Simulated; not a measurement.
**AlAs, response to strain**

Consider AlAs in the zinc blende structure (space group F-43m, No. 216; a = 5.728 Å). Axes: x, y, z lie along the cube axes.

Strains are applied to the cell and any free atomic positions relax; under biaxial strain the out-of-plane vector relaxes too.

Computed with PBE, PAW, 420 eV (scalar-relativistic without spin-orbit coupling), earlier PAW set.

Notes on the quantities. pressure: mean of the normal stresses, compression positive; energy relative to the base: free energy F.

```csv
variant,pressure,energy relative to the base,shortest interatomic distance
base,0.00 GPa,0 meV/atom,2.480 Å
"biaxial strain −4.90 %, plane normal [001], relaxed out of plane",4.09 GPa,+42 meV/atom,2.438 Å
"biaxial strain −4.02 %, plane normal [001], relaxed out of plane",3.26 GPa,+27 meV/atom,2.446 Å
"biaxial strain +0.38 %, plane normal [001], relaxed out of plane",?,+0.2 meV/atom,2.484 Å
"biaxial strain +1.21 %, plane normal [001], relaxed out of plane",-0.83 GPa,+2.2 meV/atom,2.491 Å
"biaxial strain +1.66 %, plane normal [001], relaxed out of plane",-1.12 GPa,+4.1 meV/atom,2.495 Å
"biaxial strain −4.64 %, plane normal [111], relaxed out of plane",5.45 GPa,?,2.413 Å
isotropic strain +2.38 %,-4.06 GPa,+23 meV/atom,2.539 Å
tensor shear ε_xz = +0.79 %,0.01 GPa,+0.9 meV/atom,2.475 Å
tensor shear ε_xz = −3.35 %,0.08 GPa,?,?
```

Some entries are withheld; estimate them.


- biaxial strain +0.38 %, plane normal [001], relaxed out of plane, pressure: -0.27 GPa
- biaxial strain −4.64 %, plane normal [111], relaxed out of plane, energy relative to the base: +52 meV/atom
- tensor shear ε_xz = −3.35 %, energy relative to the base: +17 meV/atom
- tensor shear ε_xz = −3.35 %, shortest interatomic distance: 2.458 Å

No phonon test of stability was made.
